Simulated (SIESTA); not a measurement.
SIESTA run on Te2Pt (P-3m1, 3 atoms in the cell): self-consistent single point.

Computed with SIESTA 5.4.2 with GGA PBE, numerical atomic orbitals DZP, PseudoDojo PBE standard norm-conserving potentials (rewritten from UPF to PSML).

The change in words: lattice scaled by 0.98. Reference geometry:
```yaml
crystal:
  lattice:
    - [4.03564, 0.00000, 0.00000]
    - [-2.01782, 3.49497, 0.00000]
    - [0.00000, 0.00000, 5.46310]
  atoms:
    - { symbol: Te, position: [0.66667, 0.33333, 0.75086] }
    - { symbol: Te, position: [0.33333, 0.66667, 0.24914] }
    - { symbol: Pt, position: [0.00000, 0.00000, 0.00000] }
```

Reference input (self-consistent single point, DFT, GGA PBE, numerical atomic orbitals DZP, PseudoDojo PBE standard norm-conserving potentials (rewritten from UPF to PSML)): XC.functional = GGA; XC.authors = PBE; potentials = PseudoDojo PBE standard; PAO.BasisSize = DZP; PAO.EnergyShift = 0.01 Ry; MeshCutoff = 400 Ry; kgrid.MonkhorstPack = 9 9 6; OccupationFunction = FD; ElectronicTemperature = 100 meV; MaxSCFIterations = 150; SCF.Mixer.Method = Pulay; SCF.Mixer.Weight = 0.1. This run's input differs from it in these lines:

```diff
@@ -12,5 +12,5 @@
 %block LatticeVectors
-     4.035638000    0.000000000    0.000000000
-    -2.017819000    3.494966000    0.000000000
-     0.000000000    0.000000000    5.463100000
+     3.954925000    0.000000000    0.000000000
+    -1.977463000    3.425067000    0.000000000
+     0.000000000    0.000000000    5.353838000
 %endblock LatticeVectors
@@ -18,4 +18,4 @@
 %block AtomicCoordinatesAndAtomicSpecies
-     2.017821018    1.164987502    4.102023266  1
-    -0.000002018    2.329978498    1.361076734  1
+     1.977464311    1.141687858    4.019982801  1
+    -0.000002311    2.283379142    1.333855199  1
      0.000000000    0.000000000    0.000000000  2
```

Log, with long lists cut:

```
        iscf     Eharris(eV)        E_KS(eV)     FreeEng(eV)     dDmax    Ef(eV) dHmax(eV)
   scf:    1    -9194.568189    -9236.070621    -9236.076985  0.621600 -0.917655 26.349454
   scf:    2    -9259.226295    -9249.638028    -9249.663972  0.219909 -1.582634 13.085191
   scf:    3    -9254.564787    -9253.531166    -9253.568963  0.185960 -2.147394  2.028699
   scf:    4    -9253.374196    -9253.554271    -9253.593265  0.145887 -2.546646  2.237174
   scf:    5    -9253.660960    -9253.610740    -9253.649388  0.006944 -2.530572  1.698510
   [... 3 lines left out ...]
   scf:    9    -9253.690525    -9253.690567    -9253.728282  0.000425 -2.482351  0.009605
   scf:   10    -9253.690583    -9253.690576    -9253.728284  0.000119 -2.482108  0.001098
   scf:   11    -9253.690578    -9253.690577    -9253.728284  0.000086 -2.482204  0.000215
   scf:   12    -9253.690577    -9253.690577    -9253.728284  0.000003 -2.482213  0.000080
SCF Convergence by DM+H criterion
max |DM_out - DM_in|         :     0.0000028903
max |H_out - H_in|      (eV) :     0.0000795399
SCF cycle converged after 12 iterations

Using DM_out to compute the final energy and forces

siesta: E_KS(eV) =            -9253.6906

siesta: E_KS - E_eggbox =     -9253.6906

siesta: Atomic forces (eV/Ang):
     1    0.000029   -0.000013   -1.429279
     2   -0.000029    0.000013    1.429279
     3    0.000000    0.000000   -0.000000
   Tot    0.000000   -0.000000    0.000000
   Max    1.429279
   Res    0.673768    sqrt( Sum f_i^2 / 3N )
   Max    1.429279    constrained

Stress tensor Voigt[x,y,z,yz,xz,xy] (kbar):     -120.16     -120.02      -82.21       -0.00        0.00        0.13
(Free)E + p*V (eV/cell)    -9248.8639
Target enthalpy (eV/cell)    -9253.7283

   [... lines left out ...]
siesta: FreeEng =     -9253.728284
siesta: Cell volume =         72.522464 Ang**3
siesta:         107.46404343        135.73573948  kBar
   [... lines left out ...]
   3 18.039   1.931   0.433   0.119   1.970   1.980   1.970   0.386   0.362
              0.386   1.637   1.558   1.722   1.558   1.637   0.075   0.064

              0.112   0.064   0.075

mulliken: Qtot =       50.000

Mulliken Atomic Populations:
Atom #   charge [q] valence [e]  Species
     1     0.019600   15.980400  Te
     2     0.019600   15.980400  Te
     3    -0.039200   18.039200  Pt
 Total    -0.000000
```

The run converged in 12 iterations. Against the reference run the free energy goes up by 63.2 meV/atom, the pressure goes from 3.00 to 10.75 GPa and the largest force goes from 0.615 to 1.429 eV/Å.

The starting cell comes from a database of computed structures (which also holds hypothetical and non-ambient phases and stackings), without a prior relaxation at this level. Its lattice was rescaled by a random factor within 2.5 % of one. For this run, on top of that: lattice scaled by 0.98. Spin polarisation is off. Values carry the incompleteness of an atom-centred basis. With a pressure of about 11 GPa the cell is away from its equilibrium volume at this level. Forces in this geometry exceed 1 eV/Å.

Cost on one core of a shared machine: roughly 50 s.
